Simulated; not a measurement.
# TlBr: response to strain

The reference is TlBr in the CsCl type structure (space group Pm-3m, No. 221; a = 3.840 Å). Axes: x, y, z lie along the cube axes.

Strains are applied to the cell and any free atomic positions relax; under biaxial strain the out-of-plane vector relaxes too.

Method: LDA, spin-orbit coupling left out.

Notes on the quantities. energy relative to the base: free energy F.

```csv
"biaxial strain, plane normal [111], relaxed out of plane (%)",energy relative to the base (meV/atom)
0,0.0
0.42,?
0.83,0.6
1.25,1.5
1.67,2.6
2.08,3.9
2.5,5.6
```

### Question
Fit ΔE = Aε² + Bε³ (ε in %) to the rows shown and predict the withheld row.

### Answer
Least squares on the printed values gives A = 0.981 and B = -0.035 meV/atom (largest residual 0.1 meV/atom); this predicts 0.2 meV/atom, and the run gives 0.2 meV/atom, in agreement.

No phonon test of stability was made.
